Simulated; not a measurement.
A 144-atom cell of W on the Si site in 6H silicon carbide, charge 0, off equilibrium (a step of a relaxation). The numbers are results of PBE, PAW (plane waves to 420 eV), not measurements. Γ-point k-points, spin-polarised from a moment of 2 μB. The relaxation began from the geometry relaxed at the charge before, with small random moves. Other starts of this defect can end lower.

```
144
Lattice="9.285 0.000 0.000 0.000 10.721 0.000 0.000 0.000 15.186" Properties=species:S:1:pos:R:3 pbc="T T T"
W      0.011    -0.005     7.612
Si     0.002    -0.002    15.184
Si    -0.002     1.782     2.531
Si     0.002     1.793    12.662
Si    -0.006     3.572     5.062
Si     0.011     3.579    10.134
Si     1.558     0.903     5.020
Si     1.557     0.924    10.174
Si     1.587     2.723     7.589
Si     1.551     2.680    15.188
Si     1.550     4.461     2.530
Si     1.547     4.471    12.657
C      0.005    -0.005     1.901
C     -0.003    -0.002     9.644
C     -0.009     1.772     4.423
C      0.001     1.787    14.555
C     -0.007     3.578     6.955
C      0.004     3.578    12.026
C      1.629     0.928     6.914
C      1.558     0.904    12.046
C      1.548     2.674     1.901
C      1.558     2.684     9.513
C      1.548     4.454     4.427
C      1.551     4.465    14.550
Si    -0.006     5.350     7.590
Si     0.000     5.356    15.187
Si     0.001     7.136     2.518
Si     0.003     7.140    12.661
Si     0.003     8.913     5.022
Si     0.001     8.927    10.158
Si     1.550     6.243     5.056
Si     1.546     6.258    10.123
Si     1.567     8.007     7.608
Si     1.547     8.040    15.185
Si     1.552     9.822     2.528
Si     1.548     9.831    12.655
C      0.003     5.346     1.900
C      0.003     5.361     9.497
C     -0.001     7.124     4.408
C      0.000     7.140    14.558
C      0.010     8.834     6.907
C      0.000     8.927    12.040
C      1.549     6.223     6.954
C      1.546     6.256    12.023
C      1.546     8.034     1.899
C      1.543     8.033     9.505
C      1.552     9.811     4.415
C      1.549     9.822    14.552
Si     3.132    -0.013     7.603
Si     3.099    -0.002    15.184
Si     3.102     1.785     2.514
Si     3.103     1.798    12.665
Si     3.099     3.574     5.051
Si     3.098     3.581    10.132
Si     4.646     0.893     5.051
Si     4.647     0.903    10.132
Si     4.648     2.684     7.594
Si     4.641     2.686    15.183
Si     4.644     4.465     2.531
Si     4.643     4.475    12.658
C      3.098    -0.006     1.901
C      3.104    -0.001     9.496
C      3.115     1.794     4.410
C      3.097     1.789    14.557
C      3.107     3.584     6.955
C      3.099     3.578    12.029
C      4.653     0.903     6.953
C      4.639     0.899    12.026
C      4.642     2.681     1.893
C      4.641     2.685     9.498
C      4.646     4.472     4.428
C      4.641     4.473    14.551
Si     3.103     5.365     7.597
Si     3.096     5.361    15.185
Si     3.098     7.145     2.533
Si     3.093     7.151    12.653
Si     3.095     8.933     5.065
Si     3.096     8.943    10.135
Si     4.643     6.257     5.064
Si     4.641     6.262    10.131
Si     4.633     8.042     7.601
Si     4.644     8.039    15.181
Si     4.642     9.823     2.531
Si     4.644     9.834    12.652
C      3.094     5.354     1.903
C      3.094     5.366     9.503
C      3.092     7.146     4.432
C      3.097     7.147    14.550
C      3.107     8.940     6.953
C      3.093     8.941    12.023
C      4.638     6.263     6.963
C      4.642     6.259    12.023
C      4.642     8.032     1.904
C      4.645     8.047     9.503
C      4.643     9.823     4.432
C      4.644     9.825    14.545
Si     6.163     0.007     7.596
Si     6.189     0.000    15.178
Si     6.183     1.786     2.515
Si     6.184     1.798    12.664
Si     6.185     3.573     5.054
Si     6.188     3.580    10.130
Si     7.731     0.888     5.017
Si     7.729     0.920    10.155
Si     7.714     2.700     7.594
Si     7.738     2.676    15.188
Si     7.735     4.460     2.529
Si     7.737     4.469    12.656
C      6.189    -0.006     1.894
C      6.184     0.000     9.500
C      6.180     1.794     4.402
C      6.188     1.789    14.556
C      6.172     3.594     6.953
C      6.191     3.578    12.024
C      7.641     0.954     6.924
C      7.731     0.904    12.047
C      7.742     2.674     1.899
C      7.734     2.673     9.498
C      7.740     4.462     4.433
C      7.737     4.468    14.553
Si     6.179     5.367     7.600
Si     6.193     5.360    15.187
Si     6.191     7.145     2.533
Si     6.194     7.151    12.652
Si     6.192     8.935     5.061
Si     6.191     8.951    10.121
Si     7.733     6.246     5.059
Si     7.738     6.245    10.132
Si     7.713     8.002     7.599
Si     7.740     8.037    15.183
Si     7.736     9.825     2.509
Si     7.738     9.829    12.652
C      6.193     5.351     1.906
C      6.192     5.363     9.502
C      6.193     7.149     4.432
C      6.191     7.149    14.550
C      6.190     8.940     6.956
C      6.194     8.940    12.014
C      7.733     6.244     6.962
C      7.736     6.252    12.025
C      7.739     8.030     1.897
C      7.742     8.050     9.495
C      7.739     9.838     4.430
C      7.740     9.824    14.547
```

Q: Which atoms (counted from 1) feel the largest forces, and how much energy is released by the end of this relaxation?

A: 
```csv
atom,Fx,Fy,Fz,size (eV/Å)
Si8,0.08,-0.66,-0.49,0.83
C19,0.54,0.46,-0.01,0.71
Si9,-0.58,-0.39,0.07,0.70
Si103,-0.35,0.41,0.39,0.67
C143,-0.01,-0.53,-0.34,0.63
```
Relaxation lowers the energy by 0.14 eV.
